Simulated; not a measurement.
# WS2, response to strain

The parent structure is WS2 (space group P6_3/mmc, No. 194; a = 3.115 Å, c = 11.772 Å; layered, stacked along the Cartesian z axis). Axes: x lies along a and z along c of the hexagonal cell.

Strains are applied to the cell and any free atomic positions relax; under biaxial strain the out-of-plane vector relaxes too.

All numbers come from DFT with PBEsol-D3(BJ), PAW potentials and a 420 eV plane-wave cutoff, scalar-relativistic without spin-orbit coupling.

Notes on the quantities. pressure: mean of the normal stresses, compression positive.

| case | pressure | ratio −ε⊥/ε∥ | band gap |
|---|---|---|---|
| base | 0.00 GPa | – | 0.65 eV |
| biaxial strain −3.00 %, plane normal [001], relaxed out of plane | 7.37 GPa | 0.34 | 0.68 eV |
| biaxial strain −2.40 %, plane normal [001], relaxed out of plane | 5.76 GPa | 0.34 | 0.67 eV |
| biaxial strain −1.80 %, plane normal [001], relaxed out of plane | 4.22 GPa | 0.33 | 0.66 eV |
| biaxial strain −1.20 %, plane normal [001], relaxed out of plane | 2.75 GPa | 0.33 | 0.66 eV |
| biaxial strain −0.60 %, plane normal [001], relaxed out of plane | 1.34 GPa | – | 0.65 eV |

With W present, leaving out spin-orbit coupling can change the band edges. Stability against distortions was not tested.
